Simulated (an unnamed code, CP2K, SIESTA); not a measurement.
**LaCuSeO (P4/nmm, 8 atoms in the cell) computed with different codes at matched settings**

Band-structure calculation.

```
LaCuSeO
1.0
    4.06951     0.00000     0.00000
    0.00000     4.06951     0.00000
    0.00000     0.00000     8.82454
La Cu Se O
2 2 2 2
Cartesian
  0.00000   2.03476   7.58893
  2.03476   0.00000   1.23561
  2.03476   2.03476   4.41227
  0.00000   0.00000   4.41227
  0.00000   2.03476   2.91907
  2.03476   0.00000   5.90547
  2.03476   2.03476   0.00000
  0.00000   0.00000   0.00000
```

Shared settings, as the unnamed code writes them: kpoints.mp_grid.grid = 5 5 3; scf.occupations.method = fixed. Potentials and cutoffs stand in the table.

```json
[
 {"code": "CP2K", "model": "PBEsol, GPW, DZVP-MOLOPT-SR-GTH basis, GTH-PBE potentials (GTH_POTENTIALS)", "gap along the path (eV)": "1.39", "smallest direct gap (eV)": "1.39", "cutoff": "grid 600 Ry"},
 {"code": "SIESTA", "model": "GGA PBEsol, numerical atomic orbitals TZP, PseudoDojo PBEsol standard norm-conserving potentials (rewritten from UPF to PSML)", "gap along the path (eV)": "1.44", "smallest direct gap (eV)": "1.44", "cutoff": "grid 300 Ry"},
 {"code": "unnamed code", "model": "PBEsol, PAW files made with PBE", "gap along the path (eV)": "1.43", "smallest direct gap (eV)": "1.43", "cutoff": "default"}
]
```

The spread over the programs that give each value: gap along the path within 0.05 eV; smallest direct gap within 0.05 eV.

CP2K and SIESTA use small atom-centred bases, whose incompleteness enters pressures, forces and empty levels differently from a plane-wave cutoff.

The starting cell comes from a database of computed structures (which also holds hypothetical and non-ambient phases and stackings), without a prior relaxation at this level.

Keys are those of the unnamed code.
